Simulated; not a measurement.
A geometry from early in the relaxation of the (111)B surface of zinc-blende InP, from a spin-polarised start, P-terminated, 2x2 with 3 OH on 4 top atoms (bottom of the slab: 3 H on 4 bottom sites).

Host crystal: zinc-blende InP, with a band gap (PBE, scalar-relativistic without spin-orbit coupling).

```yaml
crystal:
  lattice:
    - [8.42871, 0.00000, 0.00000]
    - [-4.21436, 7.29948, 0.00000]
    - [0.00000, 0.00000, 31.50000]
  atoms:
    - { symbol: In, position: [0.33333, 0.16667, 0.31423] }
    - { symbol: In, position: [0.83333, 0.16667, 0.31423] }
    - { symbol: In, position: [0.33333, 0.66667, 0.31423] }
    - { symbol: In, position: [0.83333, 0.66667, 0.31423] }
    - { symbol: P, position: [0.16667, 0.33333, 0.34154] }
    - { symbol: P, position: [0.66667, 0.33333, 0.34154] }
    - { symbol: P, position: [0.16667, 0.83333, 0.34154] }
    - { symbol: P, position: [0.66667, 0.83333, 0.34154] }
    - { symbol: In, position: [0.16667, 0.33333, 0.42347] }
    - { symbol: In, position: [0.66667, 0.33333, 0.42347] }
    - { symbol: In, position: [0.16667, 0.83333, 0.42347] }
    - { symbol: In, position: [0.66667, 0.83333, 0.42347] }
    - { symbol: P, position: [0.00000, 0.00000, 0.45078] }
    - { symbol: P, position: [0.50000, 0.00000, 0.45078] }
    - { symbol: P, position: [0.00000, 0.50000, 0.45078] }
    - { symbol: P, position: [0.50000, 0.50000, 0.45078] }
    - { symbol: In, position: [0.00000, 0.00000, 0.53271] }
    - { symbol: In, position: [0.50000, 0.00000, 0.53271] }
    - { symbol: In, position: [0.00000, 0.50000, 0.53271] }
    - { symbol: In, position: [0.50000, 0.50000, 0.53271] }
    - { symbol: P, position: [0.33333, 0.16667, 0.56002] }
    - { symbol: P, position: [0.83333, 0.16667, 0.56002] }
    - { symbol: P, position: [0.33333, 0.66667, 0.56002] }
    - { symbol: P, position: [0.83333, 0.66667, 0.56002] }
    - { symbol: In, position: [0.33333, 0.16667, 0.64195] }
    - { symbol: In, position: [0.83333, 0.16667, 0.64195] }
    - { symbol: In, position: [0.33333, 0.66667, 0.64195] }
    - { symbol: In, position: [0.83333, 0.66667, 0.64195] }
    - { symbol: P, position: [0.16667, 0.33333, 0.66926] }
    - { symbol: P, position: [0.66667, 0.33333, 0.66926] }
    - { symbol: P, position: [0.16667, 0.83333, 0.66926] }
    - { symbol: P, position: [0.66667, 0.83333, 0.66926] }
    - { symbol: H, position: [0.33333, 0.16667, 0.25741] }
    - { symbol: H, position: [0.83333, 0.16667, 0.25741] }
    - { symbol: H, position: [0.33333, 0.66667, 0.25741] }
    - { symbol: O, position: [0.16667, 0.33333, 0.72418] }
    - { symbol: H, position: [0.25921, 0.33333, 0.74259] }
    - { symbol: O, position: [0.66667, 0.33333, 0.72418] }
    - { symbol: H, position: [0.75921, 0.33333, 0.74259] }
    - { symbol: O, position: [0.16667, 0.83333, 0.72418] }
    - { symbol: H, position: [0.25921, 0.83333, 0.74259] }
```

Slab: 41 atoms, 15.3 Å thick at the start with caps and adatoms; k 3x3x1, smearing 0.025 eV, dipole-corrected; one frame; no symmetry held; spin-polarised from one start with parallel moments (other orders not tried), no spin-orbit, no U.

**Question.** Which twenty of the free atoms feel the largest forces in PBE, and what are they? Held atoms (counted from 1): 9, 10, 11, 12, 13, 14, 15, 16.

**Answer.** 

```
atom  Fx (eV/Å)     Fy     Fz
----  ---------  -----  -----
P30        0.74   0.14   1.32
P31        0.65   0.00   1.37
P29        0.61   0.11   1.31
O38       -1.06  -0.09  -0.74
O40       -1.01  -0.04  -0.79
O36       -1.02  -0.02  -0.76
In4        0.02  -0.01   1.25
In26      -0.11  -1.09   0.14
In28      -0.89   0.43   0.20
In27       0.85   0.53   0.05
H41        0.43   0.02  -0.82
H37        0.40   0.01  -0.79
H39        0.41   0.01  -0.80
In1       -0.18   0.10  -0.78
In2        0.18   0.11  -0.77
In3       -0.01  -0.21  -0.77
P5         0.02  -0.01   0.46
H33        0.02  -0.01   0.43
H34       -0.02  -0.02   0.43
H35        0.00   0.03   0.43
```
